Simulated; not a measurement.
Related cells compared by their work function (top / bottom face where they differ).

Cell A: a stack of composition Nb105Au16 built on Nb (bcc, Im-3m) (110), with 105 atoms on that crystal's sites, 121 atoms, oblique cell of 9.93 × 12.72 Å (116.3 Å²), symmetry P2 within 0.02 Å, 18.2 Å thick under 14 Å of vacuum, in-plane vectors held at the crystal's, which may strain the added film; planes from bottom to top: Nb15 × 7 | Au15 | Au; spin state with PBE: run without spin, k-point mesh 4×3×1.
```xyz
121
Lattice="9.9346 0.0000 0.0000 4.9673 11.7080 0.0000 0.0000 0.0000 32.6748" Properties=species:S:1:pos:R:3 pbc="T T T"
Nb     8.2792     5.8545     8.1279
Nb     8.2788     8.1968    10.3619
Nb     8.2787    10.5386    12.7150
Nb     3.3117     1.1698    15.0539
Nb     3.3079     3.5069    17.4001
Nb     3.3138     5.8541    19.7257
Nb    13.2519     8.1815    22.0483
Nb     6.6225     3.5127     8.1277
Nb     6.6230     5.8541    10.3635
Nb     6.6226     8.1961    12.7180
Nb     6.6228    10.5382    15.0539
Nb     1.6547     1.1658    17.4018
Nb     1.6606     3.5079    19.7301
Nb    11.5838     5.8574    21.9982
Nb     4.9673     5.8540     8.1309
Nb     4.9676     8.1962    10.3630
Nb     4.9677    10.5364    12.7154
Nb     9.9339     1.1663    15.0502
Nb     9.9344     3.5059    17.3895
Nb     9.9346     5.8540    19.7093
Nb     9.9326     8.2033    21.9868
Nb     4.9667     1.1716     8.1242
Nb     4.9670     3.5118    10.3630
Nb     4.9673     5.8540    12.7206
Nb     4.9674     8.1984    15.0556
Nb     4.9678    10.5377    17.4074
Nb     9.9353     1.1587    19.7435
Nb     9.9365     3.5047    21.9868
Nb     3.3109     3.5118     8.1276
Nb     3.3116     5.8539    10.3635
Nb    13.2470     8.1961    12.7169
Nb    13.2465    10.5382    15.0518
Nb     8.2798     1.1661    17.3997
Nb     8.2744     3.5066    19.7264
Nb     8.2853     5.8506    21.9982
Nb     8.2792    10.5381     8.1236
Nb     3.3113     1.1705    10.3614
Nb     3.3120     3.5119    12.7180
Nb     3.3124     5.8544    15.0529
Nb    13.2437     8.1999    17.3982
Nb    13.2473    10.5357    19.7447
Nb     8.2783     1.1620    22.0355
Nb    11.5899     5.8535     8.1279
Nb    11.5904     8.1966    10.3613
Nb    11.5905    10.5385    12.7129
Nb     6.6226     1.1698    15.0518
Nb     6.6254     3.5081    17.3982
Nb     6.6208     5.8539    19.7257
Nb     6.6176     8.1749    22.0578
Nb     1.6554     1.1699     8.1236
Nb     1.6557     3.5112    10.3619
Nb    11.5905     5.8540    12.7157
Nb    11.5906     8.2003    15.0481
Nb    11.5893    10.5419    17.3997
Nb     6.6218     1.1723    19.7447
Nb     6.6172     3.5265    22.0483
Nb     6.6237     8.1962     8.1276
Nb     6.6233    10.5375    10.3614
Nb     1.6559     1.1694    12.7150
Nb     1.6555     3.5081    15.0498
Nb    11.5899     5.8532    17.3872
Nb    11.5947     8.2014    19.7264
Nb    11.5908    10.5460    22.0355
Nb     9.9341     3.5115     8.1257
Nb     9.9346     5.8540    10.3612
Nb     9.9346     8.1980    12.7142
Nb     9.9352    10.5417    15.0502
Nb     4.9668     1.1703    17.4074
Nb     4.9666     3.5160    19.7380
Nb     4.9673     5.8540    22.0349
Nb     4.9679    10.5364     8.1242
Nb     9.9348     1.1697    10.3604
Nb     9.9345     3.5100    12.7142
Nb     9.9346     5.8540    15.0439
Nb     9.9347     8.2021    17.3895
Nb     9.9338    10.5493    19.7435
Nb     4.9679     1.2168    22.0580
Nb     8.2787     1.1702     8.1231
Nb     8.2788     3.5114    10.3613
Nb     8.2786     5.8540    12.7157
Nb     8.2790     8.1999    15.0498
Nb     8.2799    10.5422    17.4018
Nb     3.3124     1.1729    19.7514
Nb     3.3170     3.5331    22.0578
Nb    13.2467     8.1953     8.1277
Nb    13.2462    10.5373    10.3603
Nb     8.2786     1.1695    12.7129
Nb     8.2785     3.5076    15.0481
Nb     8.2792     5.8548    17.3872
Nb     8.2740     8.2001    19.7301
Nb     8.2784    10.5454    22.0440
Nb    11.5905    10.5378     8.1231
Nb     6.6229     1.1707    10.3603
Nb     6.6222     3.5119    12.7169
Nb     6.6222     5.8536    15.0529
Nb     6.6266     8.2011    17.4001
Nb     6.6222    10.5351    19.7514
Nb     1.6561     1.1626    22.0440
Nb     9.9350     8.1965     8.1257
Nb     9.9344    10.5383    10.3604
Nb     4.9669     1.1716    12.7154
Nb     4.9672     3.5096    15.0556
Nb     4.9673     5.8540    17.4002
Nb     4.9680     8.1920    19.7380
Nb     4.9667    10.4912    22.0580
Au    13.2258    10.5017    24.3272
Au    11.5229     8.2312    24.3004
Au     8.3546     8.2411    24.3067
Au     9.9346     5.8540    24.3104
Au    11.5145     3.4669    24.3067
Au     6.6353    10.5013    24.3270
Au     6.7515     5.8635    24.2731
Au     8.3462     3.4768    24.3004
Au     6.6433     1.2063    24.3272
Au     4.9579     8.1281    24.3564
Au     4.9673     5.8540    26.3490
Au     4.9766     3.5799    24.3564
Au     4.9734    -1.0915    24.3243
Au     3.1830     5.8445    24.2731
Au     3.2992     1.2066    24.3270
Au    -0.0061     1.0915    24.3243
```

Cell B: a stack of composition Nb98Au45 built on Nb (bcc, Im-3m) (110), with 98 atoms on that crystal's sites, 143 atoms, oblique cell of 8.60 × 12.72 Å (108.6 Å²), symmetry P1 within 0.02 Å, 21.4 Å thick under 16 Å of vacuum, in-plane vectors held at the crystal's, which may strain the added film; planes from bottom to top: Nb14 × 7 | Au15 × 3; spin state with PBE: run without spin, k-point mesh 4×3×1.
```xyz
143
Lattice="8.6036 0.0000 0.0000 1.5933 12.6179 0.0000 0.0000 0.0000 37.3861" Properties=species:S:1:pos:R:3 pbc="T T T"
Nb     5.4431     5.1788     8.1300
Nb     4.8041     7.4306    10.3674
Nb     4.1613     9.6848    12.7203
Nb     3.5242    11.9387    15.0571
Nb     1.2964     1.5696    17.4141
Nb     0.6624     3.8192    19.7481
Nb     8.6136     6.1423    22.0388
Nb     3.2105     6.9811     8.1321
Nb     2.5724     9.2328    10.3700
Nb     1.9319    11.4871    12.7211
Nb     8.3051     1.1215    15.0537
Nb     7.6720     3.3688    17.3883
Nb     7.0319     5.6251    19.6929
Nb     6.3849     7.8836    21.9636
Nb     4.4896     2.4757     8.1291
Nb     3.8491     4.7275    10.3671
Nb     3.2084     6.9791    12.7227
Nb     2.5675     9.2355    15.0577
Nb     1.9337    11.4941    17.4082
Nb     8.3188     1.1289    19.7555
Nb     7.6714     3.4386    22.0493
Nb     2.2571     4.2779     8.1308
Nb     1.6185     6.5292    10.3700
Nb     9.5803     8.7824    12.7224
Nb     8.9399    11.0405    15.0498
Nb     6.7154     0.6735    17.3859
Nb     6.0785     2.9180    19.7047
Nb     5.4304     5.1491    21.9772
Nb     5.1261    12.3891     8.1304
Nb     2.8922     2.0241    10.3663
Nb     2.2543     4.2741    12.7223
Nb     1.6142     6.5268    15.0569
Nb     9.5810     8.7896    17.3950
Nb     8.9552    11.0547    19.7317
Nb     6.7300     0.7221    22.0366
Nb     8.6291     6.0788     8.1307
Nb     7.9907     8.3314    10.3672
Nb     7.3483    10.5858    12.7142
Nb     5.1187     0.2202    15.0403
Nb     4.4803     2.4653    17.3830
Nb     3.8332     4.7065    19.7187
Nb     3.2031     6.9276    22.0563
Nb     1.3033     1.5735     8.1298
Nb     0.6630     3.8257    10.3678
Nb     8.6277     6.0768    12.7210
Nb     7.9851     8.3350    15.0461
Nb     7.3500    10.5944    17.3772
Nb     5.1210     0.2231    19.7107
Nb     4.4852     2.4208    22.0221
Nb     4.1672     9.6845     8.1325
Nb     3.5281    11.9376    10.3677
Nb     1.2969     1.5715    12.7208
Nb     0.6598     3.8206    15.0568
Nb     8.6265     6.0758    17.3890
Nb     7.9925     8.3427    19.7009
Nb     7.3550    10.6147    21.9970
Nb     7.6764     3.3754     8.1289
Nb     7.0361     5.6281    10.3659
Nb     6.3943     7.8809    12.7162
Nb     5.7538    10.1360    15.0431
Nb     5.1164    12.3895    17.3907
Nb     2.8806     2.0107    19.7507
Nb     2.2480     4.2401    22.1122
Nb     1.9393    11.4863     8.1309
Nb     8.3092     1.1218    10.3656
Nb     7.6726     3.3726    12.7164
Nb     7.0325     5.6262    15.0429
Nb     6.3919     7.8835    17.3709
Nb     5.7523    10.1395    19.6997
Nb     5.1285    12.3233    22.0525
Nb     6.7210     0.6711     8.1282
Nb     6.0797     2.9248    10.3636
Nb     5.4410     5.1758    12.7151
Nb     4.7999     7.4284    15.0458
Nb     4.1578     9.6873    17.3909
Nb     3.5207    11.9398    19.7559
Nb     1.3021     1.5646    22.1656
Nb     9.5845     8.7820     8.1319
Nb     8.9457    11.0354    10.3662
Nb     6.7134     0.6706    12.7127
Nb     6.0770     2.9208    15.0400
Nb     5.4364     5.1680    17.3732
Nb     4.7908     7.4221    19.6963
Nb     4.1644     9.6237    22.0531
Nb     7.3554    10.5847     8.1304
Nb     5.1219     0.2210    10.3634
Nb     4.4840     2.4728    12.7135
Nb     3.8472     4.7203    15.0487
Nb     3.2030     6.9739    17.3924
Nb     2.5673     9.2350    19.7373
Nb     1.9424    11.5097    22.1350
Nb     6.3974     7.8814     8.1303
Nb     5.7587    10.1346    10.3661
Nb     5.1177    12.3885    12.7155
Nb     2.8904     2.0185    15.0538
Nb     2.2500     4.2648    17.4028
Nb     1.6128     6.5235    19.7313
Nb     9.5728     8.8356    22.0636
Au     9.7800     5.4214    24.5128
Au     7.1674     4.0870    26.8789
Au     7.1829     5.7306    29.4135
Au     6.0383     2.8675    24.3346
Au     5.6690     1.5716    26.9245
Au     5.7278     3.2052    29.4649
Au     5.1661     0.2549    24.3383
Au     5.7812    11.6885    26.8990
Au     4.2674     0.6733    29.5073
Au     8.8047    10.5353    24.3859
Au     7.2022     9.1853    26.8504
Au     7.2439    10.7688    29.4523
Au     7.8758     8.0044    24.3177
Au     5.7780     6.6033    26.8352
Au     5.7844     8.2468    29.3938
Au     6.9405     5.4564    24.3132
Au     4.3074     4.0626    26.9403
Au     4.3274     5.7336    29.4341
Au     3.1054     2.6679    24.4466
Au     2.8050     1.5737    27.0763
Au     2.8656     3.2205    29.5289
Au     2.2855     0.1527    24.5430
Au     2.9145    11.6883    27.0879
Au     1.3933     0.6880    29.5650
Au     5.8367    10.2846    24.3346
Au     4.3501     9.1355    26.8992
Au     4.3951    10.7677    29.4753
Au     4.8912     7.7344    24.3218
Au     2.9148     6.5921    26.9445
Au     2.9192     8.2581    29.4353
Au     3.9713     5.1989    24.3589
Au     1.4313     4.0890    27.0571
Au     1.4491     5.7541    29.4748
Au     0.3102     2.9522    24.5422
Au     8.5318     1.5818    27.0899
Au     8.5843     3.2239    29.5299
Au    -0.5103     0.4401    24.4768
Au     8.6464    11.7071    26.9804
Au     7.1165     0.6801    29.5312
Au     2.9941    10.3022    24.5511
Au     1.4613     9.1812    26.9814
Au     1.5048    10.7728    29.5135
Au     2.0782     7.8632    24.4961
Au     8.6279     6.6498    26.9003
Au     8.6371     8.2545    29.4337
```

Plane-wave PAW calculations with the program, its default PAW set, cutoff 420 eV, 500 eV for r2SCAN. The structures are at rest with PBE, within the held lattices; other levels are single points on them. Neutral cells; Fermi-Dirac smearing of at most 0.10 eV in the solids, energies taken to zero width. The lattices are those relaxed with PBE or held as stated, so at other levels the solids can be strained, which adds to the spread. Cell A is relaxed from a start prepared with the learned potential CHGNet, cell B without that step, both on a coarser mesh till forces fall under 0.03 eV/Å, which some starts already meet. The structures are the rest points that the relaxations reached, not proven lowest. Spin-orbit coupling is left out. Values are for these cell sizes. A dispersion term ran beside these levels; it doesn't touch the electrons. Vacuum level less Fermi level; the slabs are metallic.

**Question.** Predict the work function (top / bottom face where they differ) (eV) of each cell with r2SCAN.

**Answer.** 
```csv
system,r2SCAN
A,4.53 / 4.56
B,5.22 / 4.57
```

With r2SCAN the top face's value of B exceeds that of A by 0.69 eV.

**Question.** And at the other levels?

**Answer.** 
| cell | PBE |
|---|---|
| A | 4.59 / 4.49 |
| B | 5.21 / 4.49 |

With PBE the top face's value of B exceeds that of A by 0.62 eV.
